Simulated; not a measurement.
**Thickness series in Fe**

Consider Fe in the hcp (Mg type) structure (space group P6_3/mmc, No. 194; non-magnetic; a cell from a computed database, its experimental status unchecked).

```yaml
crystal:
  lattice:
    - [2.42886, 0.00000, 0.00000]
    - [-1.21443, 2.10346, 0.00000]
    - [0.00000, 0.00000, 3.84158]
  atoms:
    - { symbol: Fe, position: [0.33333, 0.66667, 0.25000] }
    - { symbol: Fe, position: [0.66667, 0.33333, 0.75000] }
```

Cartesian axes are those of the cell as printed.

Free-standing slabs (1 atom(s) a layer) normal to the z axis with 15 Å of vacuum; in-plane cell held at bulk.

The values are results of PBEsol (plane waves to 420 eV, PAW, scalar-relativistic without spin-orbit coupling), not measurements.

Notes on the quantities. excess energy per area of both faces: slab less bulk energy over the cell's area: twice a surface energy; uncertain by up to 0.2 J/m²; layer's space group: with vacuum.

```json
[
 {"variant": "base", "excess energy per area of both faces": "–", "layer's space group": "–", "shortest interatomic distance": "237.8 pm"},
 {"variant": "1 layer", "excess energy per area of both faces": "–", "layer's space group": "P6/mmm (No. 191)", "shortest interatomic distance": "242.9 pm"},
 {"variant": "2 layers", "excess energy per area of both faces": "6.4 J/m²", "layer's space group": "P-3m1 (No. 164)", "shortest interatomic distance": "227.3 pm"},
 {"variant": "3 layers", "excess energy per area of both faces": "6.6 J/m²", "layer's space group": "P-6m2 (No. 187)", "shortest interatomic distance": "232.9 pm"},
 {"variant": "4 layers", "excess energy per area of both faces": "6.8 J/m²", "layer's space group": "P-3m1 (No. 164)", "shortest interatomic distance": "232.9 pm"},
 {"variant": "5 layers", "excess energy per area of both faces": "6.8 J/m²", "layer's space group": "P-6m2 (No. 187)", "shortest interatomic distance": "232.2 pm"},
 {"variant": "6 layers", "excess energy per area of both faces": "6.7 J/m²", "layer's space group": "P-3m1 (No. 164)", "shortest interatomic distance": "232.1 pm"},
 {"variant": "7 layers", "excess energy per area of both faces": "6.7 J/m²", "layer's space group": "P-6m2 (No. 187)", "shortest interatomic distance": "(withheld)"}
]
```

Task: Fill in the withheld entries from the trend.

Result: 
- 7 layers, shortest interatomic distance: 232.4 pm

Slab and bulk use different k-meshes, which limits the precision of the excess energy. Stability against distortions was not tested. Seeded moments were not kept for the base. All final runs are without spin polarisation. Fe has a high density of states at the Fermi level and may be magnetic at this level. This is not the structure that Fe has at room temperature and ambient pressure.

The program is a quantum-chemistry and plane-wave code.
